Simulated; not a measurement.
Given:

```
CELL_PARAMETERS angstrom
      0.00000     3.20264     3.20264
      3.26832     0.00000     3.20264
      3.26832     3.20264     0.00000
ATOMIC_POSITIONS crystal
  Te 0.00000 0.00000 0.00000
  Sn 0.50000 0.50000 0.50000
```

A single point on SnTe with a change (uniaxial stress, 2 GPa tension along x), its geometry relaxed with PBE.

All numbers come from PBE, PAW, 420 eV (with spin-orbit coupling), earlier PAW set. Settings: 13×13×13 k-points, 0.05 eV Fermi–Dirac smearing.

What is the computed band gap?

0.07 eV.

What width of the top valence band does the calculation give?

3.13 eV.

Single points use the geometry relaxed with PBE. Load acts through the strain it causes; cell and atoms are relaxed under it. Stability under load was not tested beyond the relaxation. The cell was made from SnTe in the rock salt structure (space group Fm-3m, No. 225) by this change: uniaxial stress, 2 GPa tension along x. The zero or small gap of SnTe can change with the level of theory.
